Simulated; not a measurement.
Cost and result by functional for the surface energy of the (100) surface of rock-salt TaC in its 1x1 cell (cut with top plane C + Ta, bottom plane C + Ta), outermost plane spacing 2.24 Å in the ideal cut, in the program (plane waves, PAW). Single points on the PBE structure, on one kind of machine; costs are rough ratios of the slab run's core time (references not counted) to the cheapest single point. r2SCAN's cost holds its higher cutoff (500 against 420 eV). Differences are taken against r2SCAN for comparison alone: no measured value is at hand, so the table doesn't rank accuracy.

Model: 12-atom slab, C6Ta6, 11.2 Å thick at the start, 12x12x1 mesh, Fermi-Dirac 0.1 eV, dipole correction, all atoms relaxed; start symmetry kept, larger cells not searched; no spin, no spin-orbit, no U. These notes are the PBE run's.

```json
[
 {"functional": "LDA", "relative cost": "1", "surface energy (J/m²)": "1.95", "less r2SCAN (J/m²)": "0.33"},
 {"functional": "PBEsol", "relative cost": "1", "surface energy (J/m²)": "1.79", "less r2SCAN (J/m²)": "0.17"},
 {"functional": "RPBE", "relative cost": "1", "surface energy (J/m²)": "1.27", "less r2SCAN (J/m²)": "-0.35"},
 {"functional": "r2SCAN", "relative cost": "2", "surface energy (J/m²)": "1.62", "less r2SCAN (J/m²)": "0.00"},
 {"functional": "PBE (the relaxed run's value)", "relative cost": "–", "surface energy (J/m²)": "1.48", "less r2SCAN (J/m²)": "-0.14"}
]
```

The values span 0.68 J/m², while the single points' costs differ by a factor of roughly 2. Differences are of unrounded values.

The program is an electronic-structure code.
